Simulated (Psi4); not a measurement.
Psi4 1.11, B3LYP/def2-svp, scf_type pk: CN1C[SiH2][Si@]1(O)F, 15 atoms. The geometry is a generated start, not checked to be a minimum at this level.

```json
{
 "task": "energy",
 "method": "b3lyp",
 "basis": "def2-svp",
 "memory": "7 GB",
 "e_convergence": "1e-08",
 "d_convergence": "1e-07",
 "guess": "auto, which took SAD (default)",
 "diis_max_vecs": "10 (default)",
 "scf_initial_accelerator": "adiis (default)",
 "dft_radial_points": "75 (default)",
 "dft_spherical_points": "302 (default)",
 "basis_functions": "146",
 "grid_points": "317552"
}
```

```xyz
15

C     -1.8587    -0.1618     0.0655
N     -0.4683     0.1257    -0.2711
C      0.2628    -1.1636    -0.4671
Si     2.0327    -0.3553    -0.3174
Si     0.6226     0.9868     0.7209
O      0.4299     2.5531     0.2737
F      0.2234     0.7315     2.2371
H     -2.4257     0.7682     0.1882
H     -2.3407    -0.7226    -0.7435
H     -1.9563    -0.7436     0.9902
H      0.1111    -1.6255    -1.4488
H      0.1107    -1.9254     0.3097
H      2.9767    -1.2122     0.4629
H      2.5774     0.0620    -1.6466
H     -0.2977     2.6828    -0.3537
```
Charge 0, spin multiplicity 1.

The reference run uses exact four-centre integrals (scf_type = pk). One run each, on a shared machine, so no times are given.

Settings tried, all else as in the reference:
- scf_type = cd, cholesky_tolerance = 1e-05
- scf_type = dfdirj+snlink
- scf_type = dfdirj+cosx
- scf_type = cd, cholesky_tolerance = 0.0001 (default)
- scf_type = dfdirj+cosx, cosx_radial_points_final = 50, cosx_spherical_points_final = 194
- scf_type = mem_df
- scf_type = dfdirj+cosx, cosx_radial_points_final = 75, cosx_spherical_points_final = 302
- scf_type = dfdirj+cosx, cosx_radial_points_final = 25, cosx_spherical_points_final = 50
- scf_type = cd, cholesky_tolerance = 0.001
- scf_type = dfdirj+link
- scf_type = cd, cholesky_tolerance = 0.01
- scf_type = cd, cholesky_tolerance = 1e-06

**Question.** Sort the settings: which keep to the reference within 1.0 meV/atom in energy, and which don't?

**Answer.** Within it: scf_type = cd, cholesky_tolerance = 1e-06; scf_type = mem_df; scf_type = dfdirj+cosx; scf_type = cd, cholesky_tolerance = 1e-05; scf_type = dfdirj+cosx, cosx_radial_points_final = 75, cosx_spherical_points_final = 302; scf_type = dfdirj+cosx, cosx_radial_points_final = 50, cosx_spherical_points_final = 194; scf_type = dfdirj+link; scf_type = dfdirj+snlink. Outside: scf_type = cd, cholesky_tolerance = 0.0001 (default); scf_type = cd, cholesky_tolerance = 0.001; scf_type = dfdirj+cosx, cosx_radial_points_final = 25, cosx_spherical_points_final = 50; scf_type = cd, cholesky_tolerance = 0.01.

| setting | energy against the reference |
|---|---|
| scf_type = cd, cholesky_tolerance = 1e-06 | −0.027 meV/atom |
| scf_type = mem_df | −0.18 meV/atom |
| scf_type = dfdirj+cosx | −0.24 meV/atom |
| scf_type = cd, cholesky_tolerance = 1e-05 | −0.28 meV/atom |
| scf_type = dfdirj+cosx, cosx_radial_points_final = 75, cosx_spherical_points_final = 302 | −0.32 meV/atom |
| scf_type = dfdirj+cosx, cosx_radial_points_final = 50, cosx_spherical_points_final = 194 | −0.32 meV/atom |
| scf_type = dfdirj+link | −0.32 meV/atom |
| scf_type = dfdirj+snlink | −0.33 meV/atom |
| scf_type = cd, cholesky_tolerance = 0.0001 (default) | −2.1 meV/atom |
| scf_type = cd, cholesky_tolerance = 0.001 | −4.8 meV/atom |
| scf_type = dfdirj+cosx, cosx_radial_points_final = 25, cosx_spherical_points_final = 50 | +6.1 meV/atom |
| scf_type = cd, cholesky_tolerance = 0.01 | +7.2 meV/atom |

Total energies are compared; such shifts often cancel in part in energy differences. The DFDIRJ builders fit J, which adds its shift to that of exchange. Psi4 runs the final COSX grid once, on the density of the start grid. Also tried and not ranked: scf_type = direct (same energy as a listed run). The tolerance is a choice made for this comparison.
